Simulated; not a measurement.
A structure of (MgSe)6/(CdSe)6 rock salt (001) superlattice on BaO (CdSe held in this type, which need not be the stable form) off equilibrium:

```yaml
crystal:
  lattice:
    - [3.94120, 0.00000, 0.00000]
    - [0.00000, 3.94120, 0.00000]
    - [0.00000, 0.00000, 33.64498]
  atoms:
    - { symbol: Mg, position: [0.00000, 0.00000, 0.00000] }
    - { symbol: Se, position: [0.50000, 0.50000, 0.00000] }
    - { symbol: Mg, position: [0.50000, 0.50000, 0.08032] }
    - { symbol: Se, position: [0.00000, 0.00000, 0.08032] }
    - { symbol: Mg, position: [0.00000, 0.00000, 0.16064] }
    - { symbol: Se, position: [0.50000, 0.50000, 0.16064] }
    - { symbol: Mg, position: [0.50000, 0.50000, 0.24096] }
    - { symbol: Se, position: [0.00000, 0.00000, 0.24096] }
    - { symbol: Mg, position: [0.00000, 0.00000, 0.32129] }
    - { symbol: Se, position: [0.50000, 0.50000, 0.32129] }
    - { symbol: Mg, position: [0.50000, 0.50000, 0.40161] }
    - { symbol: Se, position: [0.00000, 0.00000, 0.40161] }
    - { symbol: Cd, position: [0.00000, 0.00000, 0.48494] }
    - { symbol: Se, position: [0.50000, 0.50000, 0.48494] }
    - { symbol: Cd, position: [0.50000, 0.50000, 0.57129] }
    - { symbol: Se, position: [0.00000, 0.00000, 0.57129] }
    - { symbol: Cd, position: [0.00000, 0.00000, 0.65763] }
    - { symbol: Se, position: [0.50000, 0.50000, 0.65763] }
    - { symbol: Cd, position: [0.50000, 0.50000, 0.74398] }
    - { symbol: Se, position: [0.00000, 0.00000, 0.74398] }
    - { symbol: Cd, position: [0.00000, 0.00000, 0.83032] }
    - { symbol: Se, position: [0.50000, 0.50000, 0.83032] }
    - { symbol: Cd, position: [0.50000, 0.50000, 0.91667] }
    - { symbol: Se, position: [0.00000, 0.00000, 0.91667] }
```

Method: PBE (plane waves to 420 eV, PAW). Spin–orbit coupling is left out. Its k-point mesh 8×8×1, Fermi–Dirac width 0.01 eV.

**Question.** What forces act on the atoms (eV/Å, in the order given), and what is the pressure?

**Answer.** 
```json
[
 {"atom": "Mg1", "Fx": "0.000", "Fy": "0.000", "Fz": "-0.095"},
 {"atom": "Se2", "Fx": "0.000", "Fy": "0.000", "Fz": "0.106"},
 {"atom": "Mg3", "Fx": "0.000", "Fy": "0.000", "Fz": "0.016"},
 {"atom": "Se4", "Fx": "0.000", "Fy": "0.000", "Fz": "0.002"},
 {"atom": "Mg5", "Fx": "0.000", "Fy": "0.000", "Fz": "0.000"},
 {"atom": "Se6", "Fx": "0.000", "Fy": "0.000", "Fz": "0.001"},
 {"atom": "Mg7", "Fx": "0.000", "Fy": "0.000", "Fz": "0.000"},
 {"atom": "Se8", "Fx": "0.000", "Fy": "0.000", "Fz": "-0.001"},
 {"atom": "Mg9", "Fx": "0.000", "Fy": "0.000", "Fz": "-0.016"},
 {"atom": "Se10", "Fx": "0.000", "Fy": "0.000", "Fz": "-0.002"},
 {"atom": "Mg11", "Fx": "0.000", "Fy": "0.000", "Fz": "0.095"},
 {"atom": "Se12", "Fx": "0.000", "Fy": "0.000", "Fz": "-0.106"},
 {"atom": "Cd13", "Fx": "0.000", "Fy": "0.000", "Fz": "0.151"},
 {"atom": "Se14", "Fx": "0.000", "Fy": "0.000", "Fz": "-0.092"},
 {"atom": "Cd15", "Fx": "0.000", "Fy": "0.000", "Fz": "0.022"},
 {"atom": "Se16", "Fx": "0.000", "Fy": "0.000", "Fz": "-0.006"},
 {"atom": "Cd17", "Fx": "0.000", "Fy": "0.000", "Fz": "-0.004"},
 {"atom": "Se18", "Fx": "0.000", "Fy": "0.000", "Fz": "-0.006"},
 {"atom": "Cd19", "Fx": "0.000", "Fy": "0.000", "Fz": "0.004"},
 {"atom": "Se20", "Fx": "0.000", "Fy": "0.000", "Fz": "0.006"},
 {"atom": "Cd21", "Fx": "0.000", "Fy": "0.000", "Fz": "-0.022"},
 {"atom": "Se22", "Fx": "0.000", "Fy": "0.000", "Fz": "0.006"},
 {"atom": "Cd23", "Fx": "0.000", "Fy": "0.000", "Fz": "-0.151"},
 {"atom": "Se24", "Fx": "0.000", "Fy": "0.000", "Fz": "0.092"}
]
```

Pressure: 1.67 GPa.
